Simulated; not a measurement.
# Nb2O5: tensor shear ε_xz = −0.60 %

The parent structure is Nb$_{2}$O$_{5}$ (space group C2/c, No. 15).

```xyz
14
Lattice="6.3935 -2.4433 0.0000 6.3935 2.4433 0.0000 -1.3771 0.0000 5.3782" Properties=species:S:1:pos:R:3 pbc="T T T"
Nb     4.2573    -1.2636     1.3200
Nb     7.1527     1.2636     4.0582
Nb     7.8412    -1.2636     1.3691
Nb     3.5687     1.2636     4.0091
O      2.4531    -0.3439     0.6884
O      8.9568     0.3439     4.6898
O      9.6454    -0.3439     2.0007
O      1.7646     0.3439     3.3775
O      5.3607     1.9264     4.0336
O      6.0492    -1.9264     1.3445
O      6.4643    -0.2541     5.2523
O      4.9457     0.2541     0.1258
O      4.2571    -0.2541     2.8149
O      7.1528     0.2541     2.5633
```

Cartesian axes are those of the cell as printed.

It is then changed as follows: tensor shear ε_xz = −0.60 % (engineering shear γ = -0.0120), atoms relaxed at fixed cell.

The values are results of PBEsol/PAW, scalar-relativistic without spin-orbit coupling, not measurements. k-mesh 6×6×5 (Γ-centred); smearing 0.05 eV (Fermi–Dirac).

The volume per atom stays 12.00 Å³ and the space group stays C2/c (No. 15). The energy hardly moves and the pressure (mean of the normal stresses, compression positive) goes from zero to -0.32 GPa. The band gap remains 2.61 eV (an upper bound: an edge found on the path is not a true extremum; the base alone) and the stress (xx, yy, zz, yz, xz, xy; compression positive) is (-0.30, -0.27, -0.37, 0.00, 0.58, 0.00) GPa.

The cells carry an imposed strain or load. Whether these cells are dynamically stable was not tested.
